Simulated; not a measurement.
A self-consistent single point of a (100) slab of Pb (cut from a parent of space group no. 225; 4 atoms in the cell) with the program.

Level of theory: PBE (plane waves, PAW).

```
CELL_PARAMETERS angstrom
      3.46884     0.00000     0.00000
     -3.46884     3.46884     0.00000
      0.00000     0.00000    23.48430
ATOMIC_POSITIONS crystal
  Pb 0.00000 0.00000 0.44689
  Pb 0.00000 0.50000 0.34065
  Pb 0.00000 0.00000 0.65935
  Pb 0.00000 0.50000 0.55311
```

Reference input (self-consistent single point, DFT, PBE, plane waves, default PAW files): basis.ecutwfc = 420 eV; kpoints.mp_grid.grid = 11 11 1; hamiltonian.xc = pbe; hamiltonian.pseudopotentials = {kind: paw} (the program's default PAW files); scf.occupations.method = cold; scf.occupations.width = 0.05 eV; efield.axis = 3; efield.dipole_correction = true. This run's input differs from it in these lines:

Input:
```diff
@@ -21,3 +21,3 @@
 scf:
-  occupations: { method: cold, width: 0.05 eV }
+  occupations: { method: cold, width: 0.1 eV }
 output:
```

Output (repeated stretches shortened):

```
SCF iter   1: F=—  HF=-47625.143236 eV  |F-HF|=—  |Δ(HF+E_count)|=         —  Δρ=1.10e-3  dr2=8.86e-3  ethr=1.77e-3  p=0.000 e·Å  D=6.79e-14 V/Å  ΔV_dip=-0.00 eV  dr2_dipole=8.77e-9  V_vac-E_F(+/−)=3.56/3.56 eV  ⟨swp⟩=7.9  Hψ=3319  notcnv=0
all-band conjugate gradients solve this SCF's bands
efield: sawtooth ramp at fractional position 0.9500 (placed from the atoms, in the widest stretch of the axis that holds none …
   [... lines left out ...]
SCF iter   5: F=—  HF=-47625.144891 eV  |F-HF|=—  |Δ(HF+E_count)|=   4.48e-5  S|Δr|=    0.00e0  Δρ=2.23e-5  dr2=5.50e-6  ethr=1.94e-8  p=-0.000 e·Å  D=-3.98e-7 V/Å  ΔV_dip=0.00 eV  dr2_dipole=3.01e-11  V_vac-E_F(+/−)=3.67/3.67 eV  ⟨swp⟩=2.1  Hψ=1293 [...]
SCF iter   6: F=-47625.144890 eV  HF=-47625.144890 eV  |F-HF|=9.08e-8  |Δ(HF+E_count)|=   4.99e-7  S|Δr|=    0.00e0  Δρ=5.33e-6  dr2=9.21e-8  ethr=1.79e-10  p=-0.000 e·Å  D=-2.00e-7 V/Å  ΔV_dip=0.00 eV  dr2_dipole=4.44e-12  V_vac-E_F(+/−)=3.67/3.67 [...]
SCF 1 converged in 6 iterations: F = -47625.144890 eV  dr2 = 9.21e-8
Stability not checked (fill_not_monotonic)
Free energy (F): -47625.144890 eV
Internal energy: -47625.143862 eV  (E = F + TS)
E sigma→0 (E₀):  -47625.144548 eV
Entropy (-TS):   -0.001028 eV (-0.257 meV/atom)
Fermi energy:    2.655913 eV
Dipole field:    D = -0.000003 V/Å  (p = -0.000004 e·Å, saw-weighted, corrected)
Work function:   Φ+ = 3.6688 eV   Φ− = 3.6687 eV
Levels:          The Fermi level and band energies are counted from a zero that moves with the ramp; work functions are not
--- Forces (eV/Å), atoms counted from 1 ---
  atom   1  Pb    -0.00000000    -0.00000000    -0.51664277
  atom   2  Pb     0.00000000     0.00000000     0.14793720
  atom   3  Pb     0.00000000     0.00000000    -0.14793788
  atom   4  Pb     0.00000000     0.00000000     0.51664272
```

The run converged in 6 iterations. Against the reference run the free energy hardly moves (within 1 meV/atom) and the largest force goes from 0.529 to 0.517 eV/Å.

The starting cell comes from a database of computed structures (which also holds hypothetical and non-ambient phases and stackings), without a prior relaxation at this level. The slab is cut from that crystal, and its faces are unrelaxed. Its lattice was rescaled in the plane by a random factor within 2.5 % of one.
